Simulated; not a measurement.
The starting structures come from a database of crystals and need not be the phases stable at ambient conditions.

 Where the default PAW files enter, the runs use the earlier of the program's two default sets.

Crystal: WBr₆ (R-3, not sure to be the ambient phase, 7 atoms a cell, 29.4 Å³ an atom); both levels run on this one cell.

Complex bands along the normal of (001) by the program (plane waves, PAW, no spin-orbit coupling). r2SCAN gives a gap of 0.93 eV and a slowest mid-gap decay of 0.126 1/Å.

Question: What does PBE give on the same cell, and what does that do to the current through 2 nm?

Answer: Gap 0.76 eV, κ = 0.109 1/Å. The mid-gap transmission through 2 nm changes by exp(2 × 20 × (0.126 − 0.109)) = a factor of 2.0 against r2SCAN.

The program is a code for electronic structure.
